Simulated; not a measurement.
# C, thickness series

The parent structure is C in the diamond structure (space group Fd-3m, No. 227; a = 3.560 Å). Axes: x, y, z lie along the cube axes.

Free-standing slabs (2 atom(s) a layer) normal to [110] with 15 Å of vacuum; in-plane cell held at bulk, atoms relaxed. The single layer flattens into straight, evenly spaced carbon chains and is no longer diamond-like; its gap is left out, since the k-points don't resolve the band crossing of such chains. The two-layer slab also leaves the diamond structure: it relaxes into a thin sheet in which every atom has three neighbours. All runs are without spin polarisation.

Level of theory: r2SCAN, PAW, cutoff 500 eV, scalar-relativistic without spin-orbit coupling, earlier PAW set.

Notes on the quantities. excess energy per area of both faces: slab less bulk energy over the cell's area: about twice a surface energy for the slabs of three or more layers, but not for the two-layer sheet; uncertain by up to 0.3 J/m².

```json
[
 {"case": "base", "band gap": "4.36 eV", "excess energy per area of both faces": "–", "shortest interatomic distance": "154.2 pm"},
 {"case": "1 layer", "band gap": "–", "excess energy per area of both faces": "–", "shortest interatomic distance": "125.9 pm"},
 {"case": "2 layers", "band gap": "zero", "excess energy per area of both faces": "5.6 J/m²", "shortest interatomic distance": "130.5 pm"},
 {"case": "3 layers", "band gap": "zero", "excess energy per area of both faces": "11.1 J/m²", "shortest interatomic distance": "…"},
 {"case": "4 layers", "band gap": "zero", "excess energy per area of both faces": "…", "shortest interatomic distance": "142.6 pm"},
 {"case": "5 layers", "band gap": "zero", "excess energy per area of both faces": "11.3 J/m²", "shortest interatomic distance": "143.0 pm"},
 {"case": "6 layers", "band gap": "zero", "excess energy per area of both faces": "…", "shortest interatomic distance": "142.9 pm"},
 {"case": "7 layers", "band gap": "zero", "excess energy per area of both faces": "11.3 J/m²", "shortest interatomic distance": "142.9 pm"}
]
```

Question: Some entries are withheld; estimate them.

Answer: 
- 3 layers, shortest interatomic distance: 143.8 pm
- 4 layers, excess energy per area of both faces: 10.6 J/m²
- 6 layers, excess energy per area of both faces: 11.2 J/m²

The excess energy carries the mismatch between the slab's and the bulk's meshes. Stability against distortions was not tested. A zero or small gap of C can be the functional's error rather than a property of the material.
